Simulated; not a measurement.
Results of HSE06 (PAW) for CsCl-type TlI (high-temperature phase).

Settings: plane-wave cutoff 460 eV, 6×6×6 k mesh, Fermi–Dirac smearing 0.01 eV, scalar-relativistic PAW data made under PBE.

Cell (measured lattice):

```cif
data_ITl
_chemical_formula_sum 'Tl1 I1'
_space_group_name_H-M_alt 'P 1'
_space_group_IT_number 1
_cell_length_a 4.20500
_cell_length_b 4.20500
_cell_length_c 4.20500
_cell_angle_alpha 90.000
_cell_angle_beta 90.000
_cell_angle_gamma 90.000
loop_
_space_group_symop_operation_xyz
  'x, y, z'
loop_
_atom_site_label
_atom_site_type_symbol
_atom_site_fract_x
_atom_site_fract_y
_atom_site_fract_z
_atom_site_occupancy
Tl1 Tl 0.00000 0.00000 0.00000 1
I1 I 0.50000 0.50000 0.50000 1
```

Task: Estimate the band gap, smallest direct gap on the k points sampled and Γ–Γ gap that the calculation returns.

Result: 
band gap: 2.27 eV
smallest direct gap on the k points sampled: 2.61 eV
Γ–Γ gap: 7.69 eV

Note: cell and atoms aren't relaxed at this level (pressure 0.8 GPa).

Spin–orbit coupling is not included; with these elements it can move the gap by several tenths of an eV or more.

Computing time: about 2.9 core-minutes (a rough figure).
